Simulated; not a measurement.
## Sr3BiN: isotropic strain −2.35 %

Base system: Sr₃BiN in the anti-perovskite structure (space group Pm-3m, No. 221; a = 5.2241 Å; a cell from a computed database, its experimental status unchecked).

One thing is altered: an isotropic linear strain of −2.35 %, atoms relaxed at fixed cell.

Calculations: r2SCAN (PAW; 500 eV plane waves; no spin-orbit coupling), earlier PAW set. Γ-centred 7×7×7 mesh, Fermi–Dirac width 0.05 eV.

The volume per atom decreases by 1.96 Å³ to 26.55 Å³ and the space group remains Pm-3m (No. 221). The shortest interatomic distance shrinks by 6.1 pm to 255.1 pm and the energy goes up by 23 meV/atom. The pressure increases by 3.95 GPa, from -0.01 GPa to 3.94 GPa and the band gap falls by 0.13 eV (0.60 eV → 0.47 eV). The gap character remains direct at Γ and the mean gap deformation potential ΔEg/Δln V is +1.8 eV. The width of the top valence band rises by 0.08 eV to 1.76 eV and the electron mass (degenerate bands, along [100]) becomes 0.11, 0.66 mₑ (at Γ) (base: 0.12, 0.68 mₑ (at Γ)). The hole mass (degenerate bands, along [100]) becomes 0.11, 0.42, 0.42 mₑ (at Γ) (base: 0.098, 0.46, 0.46 mₑ (at Γ)).

Spin-orbit coupling, missing from the scalar runs, can matter with Bi. Masses are band curvatures over ±0.01 Å⁻¹ around the edge. No phonon test of stability was made.
